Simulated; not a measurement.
## Step by step: surface energy of the Cu(100) slab, the mean of its two faces

We look at the surface energy of the Cu(100) slab, the mean of its two faces. Reaction: 21 Cu (fcc) → cell A.

A: a slab of Cu (fcc, Fm-3m) cut along (100), 21 atoms, square cell of 2.57 Å (6.6 Å²), symmetry P4/mmm within 0.02 Å, 36.2 Å thick under 16 Å of vacuum, in-plane vectors held at the crystal's; planes from bottom to top: Cu × 21; all atoms within 0.5 Å of the crystal's sites, in a cell too small to show a reconstruction; spin state with PBE: run without spin.

Method: PAW, neutral cells at 0 K with nuclei at rest, on structures from PBE. The program runs with its default PAW set. Other levels take these structures. The lattices are those relaxed with PBE, so at other levels the solids can be strained, which adds to the spread. Larger cells are relaxed from a start prepared with the learned potential CHGNet till forces fall under 0.03 eV/Å, which some starts already meet. A dispersion term (D3(BJ), or D4 for r2SCAN) was computed beside these levels and is taken off wherever the name lacks it. The PAW files were made for PBE and serve at the other functionals too. Space groups of crystals are read within 0.01 Å.

Total energies of the cells in eV, at zero smearing width. They compare only within one column; the weights balance every element.

| cell | atoms | weight | PBE | r2SCAN+D4 |
|---|---|---|---|---|
| A: Cu(100) slab | 21 | +1 | -139127.43963 | -139258.12751 |
| Cu (fcc) | 1 | −21 | -6625.17438 | -6631.41858 |

PBE: (-139127.43963) − 21 × (-6625.17438) = 1.2223 eV; dividing by 2 × 6.588 Å² and converting at 16.022 J/m² per eV/Å² gives 1.49 J/m².

r2SCAN+D4: (-139258.12751) − 21 × (-6631.41858) = 1.6626 eV; dividing by 2 × 6.588 Å² and converting at 16.022 J/m² per eV/Å² gives 2.02 J/m².
